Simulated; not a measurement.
## SnS2 with two functionals, pressure 1.8 GPa

The reference is SnS2 in the CdI2 type structure (space group P-3m1, No. 164; a = 3.669 Å, c = 5.806 Å; layered, stacked along the Cartesian z axis).

(Cell as relaxed with PBE-D3(BJ).)

Levels (PAW): PBE-D3(BJ) (420 eV, without spin-orbit coupling); PBEsol-D3(BJ) (420 eV, no spin-orbit coupling).

Each level relaxes its own structure.

| base | PBE-D3(BJ) | PBEsol-D3(BJ) |
|---|---|---|
| volume per atom | 22.57 Å³ | 21.15 Å³ |
| lattice parameter a | 6.934 bohr | 6.852 bohr |
| band gap | 1.27 eV | 0.96 eV |

One thing is altered: cell and atoms relaxed at a pressure of 1.8 GPa.

```csv
quantity,PBE-D3(BJ),PBEsol-D3(BJ)
band gap,1.03 eV,…
shift of the gap caused by the change,-0.24 eV,…
c/a ratio,1.531,…
smallest direct gap,1.57 eV,…
```

### Question
Predict the PBEsol-D3(BJ) column.

### Answer

- band gap, PBEsol-D3(BJ): 0.81 eV
- shift of the gap caused by the change, PBEsol-D3(BJ): -0.15 eV
- c/a ratio, PBEsol-D3(BJ): 1.502
- smallest direct gap, PBEsol-D3(BJ): 1.50 eV

PBE-D3(BJ)'s band gap lies 0.22 eV above PBEsol-D3(BJ)'s; PBE-D3(BJ)'s shift of the gap caused by the change lies 0.09 eV below PBEsol-D3(BJ)'s; PBE-D3(BJ)'s c/a ratio lies 0.029 above PBEsol-D3(BJ)'s; PBE-D3(BJ)'s smallest direct gap lies 0.07 eV above PBEsol-D3(BJ)'s. Neither level is exact; PBEsol-D3(BJ) is the comparison here, not a measurement.

Load acts through the strain it causes; cell and atoms are relaxed under it. Stability against distortions was not tested.
